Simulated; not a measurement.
Consider a (001) superlattice of 6 layers of ScN and 6 of TaC (both in the rock salt type), in-plane lattice that of TaC; the cell holds Sc6N6Ta6C6.

Level of theory: PBE (plane waves to 420 eV, PAW). No spin–orbit coupling; the runs are not spin-polarised. Its k-point mesh 12×12×2, Fermi–Dirac width 0.05 eV.

Problem. Predict its period.

Solution. 
```
Item                                                                                                                                   Value
-----------------------  -------------------------------------------------------------------------------------------------------------------
period                                                                                                                               26.96 Å
in-plane lattice vector                                                                                                              3.170 Å
band offsets             not given, since the middle of a layer isn't like its bulk (the averaged potential bends, or planes rumple or pair)
```
